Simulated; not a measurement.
Consider SbSI (space group Pnma, No. 62; a = 8.460 Å, b = 4.037 Å, c = 10.187 Å).

Structures relaxed with PBEsol, no spin-orbit coupling, earlier PAW set.

Base:

Simulated powder pattern, Cu Kα1, λ = 1.54056 Å (kinematic, ideal powder, no thermal factors, no anomalous dispersion; the 14 strongest lines at most, above 2 %, up to 2θ = 90°):

```json
[
 {"2θ (°)": "20.34", "I/Imax (%)": "20", "hkl": "(102)"},
 {"2θ (°)": "20.99", "I/Imax (%)": "21", "hkl": "(200)"},
 {"2θ (°)": "27.39", "I/Imax (%)": "11", "hkl": "(202)"},
 {"2θ (°)": "30.13", "I/Imax (%)": "100", "hkl": "(112)"},
 {"2θ (°)": "30.59", "I/Imax (%)": "16", "hkl": "(210)"},
 {"2θ (°)": "31.85", "I/Imax (%)": "25", "hkl": "(211)"},
 {"2θ (°)": "32.93", "I/Imax (%)": "20", "hkl": "(301)"},
 {"2θ (°)": "34.49", "I/Imax (%)": "14", "hkl": "(013)"},
 {"2θ (°)": "36.39", "I/Imax (%)": "11", "hkl": "(302)"},
 {"2θ (°)": "41.60", "I/Imax (%)": "12", "hkl": "(303)"},
 {"2θ (°)": "43.31", "I/Imax (%)": "9.4", "hkl": "(114)"},
 {"2θ (°)": "44.87", "I/Imax (%)": "16", "hkl": "(020)"},
 {"2θ (°)": "47.32", "I/Imax (%)": "14", "hkl": "(214)"},
 {"2θ (°)": "49.43", "I/Imax (%)": "23", "hkl": "(411)"}
]
```

Now apply this change: an isotropic linear strain of −1.95 %, atoms relaxed at fixed cell.

How do the reflections move or split?


Simulated powder pattern, Cu Kα1, λ = 1.54056 Å (kinematic, ideal powder, no thermal factors, no anomalous dispersion; the 14 strongest lines at most, above 2 %, up to 2θ = 90°):

```tsv
2θ (°)	d (Å)	I/Imax (%)	hkl
20.74	4.278	20	(102)
21.41	4.147	16	(200)
30.75	2.905	100	(112)
31.21	2.863	14	(210)
32.50	2.752	29	(211)
33.60	2.665	24	(301)
35.20	2.548	12	(013)
35.94	2.497	12	(004)
42.46	2.127	14	(303)
45.81	1.979	16	(020)
48.32	1.882	13	(214)
50.48	1.807	23	(411)
54.64	1.678	9.3	(314)
58.00	1.589	9.5	(321)
```

The indices refer to the base's conventional cell; one index is shown for lines that coincide.

Stability against distortions was not tested. The base started in Pna2_1 and relaxed to Pnma at this level.
